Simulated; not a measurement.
Consider Hf in the hcp (Mg type) structure (space group P6_3/mmc, No. 194; a = 3.2040 Å, c = 5.0726 Å; relaxed with 0.1 eV smearing). Axes: x lies along a and z along c of the hexagonal cell.

Computed with DFT with PBE, PAW potentials and a 420 eV plane-wave cutoff, scalar-relativistic without spin-orbit coupling.

For the base:

```
Quantity                         Value
-----------------------------  -------
Shortest interatomic distance  3.139 Å
Band gap                          zero
```

One thing is altered: tensor shear ε_xz = +0.86 % (engineering shear γ = 0.0172); the atoms relax in the strained cell.

Task: Predict the new stress, energy relative to the base, shortest interatomic distance and band gap.

Result: The stress (xx, yy, zz, yz, xz, xy; compression positive) is (0.0, 0.0, 0.0, 0.0, -0.9, 0.0) GPa; the energy goes up by 1.0 meV/atom; the shortest interatomic distance drops by 0.022 Å to 3.117 Å; the band gap remains zero.

Stability against distortions was not tested. The final runs are not spin-polarised.
